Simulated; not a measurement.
Start of a relaxation of (Ru,Ta) alloy cell RuTa (hexagonal close-packed start), prepared with a machine-learned potential:

```xyz
16
Lattice="1.1541 -5.1409 -5.0745 1.1541 5.1409 -5.0745 4.1746 0.0000 3.5865" Properties=species:S:1:pos:R:3 pbc="T T T"
Ru     2.0859    -0.5590    -4.2436
Ru     5.1199     1.9773    -0.2401
Ta     4.8790    -3.2819    -0.3476
Ta     3.9084    -0.5777     0.3517
Ru     3.5828     2.1498    -4.5753
Ta     3.6654    -3.1022    -4.6597
Ta     2.0114     4.3914    -4.2229
Ru     4.8529    -0.5271    -4.7258
Ta     2.7917    -1.8589    -2.1409
Ru     1.6116     0.5271    -1.4445
Ta     2.9752     0.5776    -6.5160
Ru     1.4955     2.9910    -6.3686
Ta     4.0988     0.7495    -2.4297
Ru     4.1732    -4.5819    -2.4503
Ru     3.0326     3.1635    -2.0334
Ta     1.5781    -2.0387    -6.4530
```

Computed with r2SCAN (plane waves to 500 eV, PAW). Scalar-relativistic, without spin–orbit coupling; the runs are not spin-polarised. Its k-point mesh 6×6×6, Fermi–Dirac width 0.05 eV.

Held fixed: nothing of the cell; free forces relaxed under 0.03 eV/Å.

Question: What does it relax into, and how much energy is released?

Answer: The energy falls by 0.603 eV, and the end has space group Cc, which the start had and the run cannot lower.

```xyz
16
Lattice="1.0687 -5.1527 -4.9361 1.0687 5.1527 -4.9361 4.2598 0.0000 3.5784" Properties=species:S:1:pos:R:3 pbc="T T T"
Ru     2.1476    -0.4158    -4.1608
Ru     5.0277     2.0387     0.0075
Ta     4.8366    -3.2994    -0.2044
Ta     4.0218    -0.5592     0.2738
Ru     3.4495     2.1408    -4.4409
Ta     3.5037    -3.1979    -4.4249
Ta     2.0348     4.3739    -4.0967
Ru     4.8267    -0.5092    -4.5507
Ta     2.7068    -1.8533    -1.9936
Ru     1.6282     0.5092    -1.4037
Ta     2.9606     0.5592    -6.4516
Ru     1.3196     3.0119    -6.2301
Ta     4.1647     0.7788    -2.3075
Ru     4.2775    -4.7369    -2.3716
Ru     2.8979     3.1139    -1.7817
Ta     1.3738    -1.9548    -6.2141
```
